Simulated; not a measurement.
Registries of GaN-ML on MoSe2 (MoSe2 trigonal-prismatic (1H); with Se of the lower layer towards Ga/N of the upper; GaN-ML a predicted or substrate-bound sheet, here free; layers strained to one cell); energies are over the lowest registry tried, which need not be among these:

A. antiparallel, no shift; facing Ga atop Se
B. parallel, shifted by (2/3,1/3); facing atoms over hollows or bridges
C. parallel, no shift; facing N atop Se

Calculation: PBE+D3(BJ) (plane waves to 420 eV, PAW). No spin–orbit coupling; the runs are not spin-polarised; PBE gaps are too small against experiment. A dipole correction is on.

Order them by energy over the lowest registry, lowest first.

A (0.0 meV/Å²), B (2.6 meV/Å²), C (9.8 meV/Å²)
